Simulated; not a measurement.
**A computed series for Na3Sb: response to strain**

Consider Na3Sb (space group P6_3/mmc, No. 194; a = 5.3122 Å, c = 9.4529 Å). Axes: x lies along a and z along c of the hexagonal cell.

Strains are applied to the cell and any free atomic positions relax.

Calculations: PBEsol (PAW; 420 eV plane waves; no SOC).

Notes on the quantities. pressure: mean of the normal stresses, compression positive.

```csv
variant,band gap,pressure,largest internal atomic displacement
base,0.43 eV,0.00 GPa,–
uniaxial strain ε_xx = +0.75 %,0.41 eV,-0.15 GPa,0.011 Å
uniaxial strain ε_xx = +1.50 %,0.38 eV,-0.29 GPa,0.021 Å
uniaxial strain ε_xx = +2.25 %,0.36 eV,-0.43 GPa,0.032 Å
uniaxial strain ε_xx = +3.00 %,0.34 eV,-0.56 GPa,0.043 Å
```

With Sb present, leaving out spin-orbit coupling can change the band edges. Whether these cells are dynamically stable was not tested.
